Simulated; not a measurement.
Consider a (110) superlattice of 7 layers of ZnO and 7 of TiC (both in the rock salt type), in-plane lattice that of ZnO; the cell holds Zn7O7Ti7C7 (ZnO held in this type, which need not be the stable form). TiC is a metal, and barriers are from its Fermi level to the edges of the other layer.

The numbers are results of PBE (plane waves to 420 eV, PAW), not measurements. Scalar-relativistic, without spin–orbit coupling; the runs are not spin-polarised. Its k-point mesh 12×9×2, Fermi–Dirac width 0.05 eV.

Q: Predict its period and band alignment.

A: The period is 21.51 Å, the shorter in-plane lattice vector is 3.062 Å and the hole barrier (PBE) is 1.25 eV. That is more than the PBE gap of bulk rock salt ZnO (0.75 eV), so the Fermi level lies above ZnO's bulk conduction band edge and there is no barrier for electrons. PBE underestimates this gap, and with the Fermi level in the band, charge can spill into the ZnO, so the value is not that of an ordinary Schottky contact.
